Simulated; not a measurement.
Ge2Sb2Te5, pressure series

Take Ge$_{2}$Sb$_{2}$Te$_{5}$ (Petrov stacking, Te–Sb–Te–Ge–Te–Te–Ge–Te–Sb, with Ge rather than Sb in the layers nearest the van der Waals gap; space group P-3m1, No. 164; a = 4.2342 Å, c = 17.4364 Å) as the base.

Cell and atoms are relaxed at each pressure.

Computed with PBE-D3(BJ) (PAW, scalar-relativistic without spin-orbit coupling), earlier PAW set.

```tsv
change	c/a ratio	lattice parameter a
base	4.118	4.234 Å
pressure 1.8 GPa	4.035	4.165 Å
pressure 4.2 GPa	4.035	4.105 Å
pressure 9 GPa	(withheld)	(withheld)
pressure 18 GPa	(withheld)	(withheld)
```

Q: What belongs in the blanks?

A: 
- pressure 9 GPa, c/a ratio: 4.121
- pressure 9 GPa, lattice parameter a: 3.986 Å
- pressure 18 GPa, c/a ratio: 4.608
- pressure 18 GPa, lattice parameter a: 3.708 Å

Load acts through the strain it causes; cell and atoms are relaxed under it. Stability against distortions was not tested. Competing high-pressure phases and the Kooi–De Hosson stacking, which has Ge and Sb swapped, were not computed. The final runs are not spin-polarised. The D3 term's C6 switches between coordination references near this geometry, which can add small steps to energies.
